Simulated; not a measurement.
A geometry from early in the relaxation of Si on the 1x1 (101) surface of tetragonal HfO2 (a metastable polymorph) (cut with top plane O), one in a 2x1 cell, started at the site 'over O at depth 1.5 Å'.

Host crystal: tetragonal HfO2, with a band gap (PBE, scalar-relativistic without spin-orbit coupling).

```xyz
37
Lattice="7.2087 0.0000 0.0000 0.0000 6.3798 0.0000 0.0000 0.0000 27.0000" Properties=species:S:1:pos:R:3 pbc="T T T"
O      1.8022     3.1786     9.7183
O      5.4066     3.1786     9.7183
O      0.0000     0.3987     9.8916
O      3.6044     0.3987     9.8916
Hf     0.0000     4.3219    10.6690
Hf     3.6044     4.3219    10.6690
Hf     1.8022     1.2825    10.5172
Hf     5.4066     1.2825    10.5172
O      1.8022     5.2749    11.1815
O      5.4066     5.2749    11.1815
O      0.0000     2.4889    11.5079
O      3.6044     2.4889    11.5079
O      1.8022     1.0607    12.6196
O      5.4066     1.0607    12.6196
O      0.0000     4.6421    12.8574
O      3.6044     4.6421    12.8574
Hf     0.0000     2.2520    13.5836
Hf     3.6044     2.2520    13.5836
Hf     1.8022     5.5521    13.4164
Hf     5.4066     5.5521    13.4164
O      1.8022     3.1620    14.1426
O      5.4066     3.1620    14.1426
O      0.0000     0.3636    14.3804
O      3.6044     0.3636    14.3804
O      1.8022     5.3152    15.4921
O      5.4066     5.3152    15.4921
O      0.0000     2.5292    15.8185
O      3.6044     2.5292    15.8185
Hf     0.0000     0.1418    16.4828
Hf     3.6044     0.1418    16.4828
Hf     1.8022     3.4823    16.3310
Hf     5.4066     3.4823    16.3310
O      1.8022     1.0256    17.1085
O      5.4066     1.0256    17.1085
O      0.0000     4.6255    17.2817
O      3.6044     4.6255    17.2817
Si     3.6044     2.5292    18.4417
```

Set-up: 37 atoms, 7.6 Å thick at the start under the adsorbate (thin: gaps and levels are the slab's own); mesh 3x3x1; 0.01 eV smearing; dipole correction on; one frame; start symmetry kept, larger cells not searched; spin-polarised, no spin-orbit, no U, no dispersion correction.

### Question
Which of the free atoms feel forces over three tenths of the largest with PBE, and what are they? Held atoms (counted from 1): 1, 2, 3, 4, 5, 6, 7, 8, 9, 10, 11, 12, 13, 14, 15, 16.

### Answer


```
atom  Fx (eV/Å)     Fy     Fz
----  ---------  -----  -----
Si37       0.00   1.36   0.95
Hf30       0.00  -0.12  -1.08
O28        0.00  -0.23  -0.95
Hf31      -0.75  -0.25   0.39
Hf32       0.75  -0.25   0.39
O36        0.00   0.37   0.57
O33        0.14  -0.54   0.06
O34       -0.14  -0.54   0.06
```
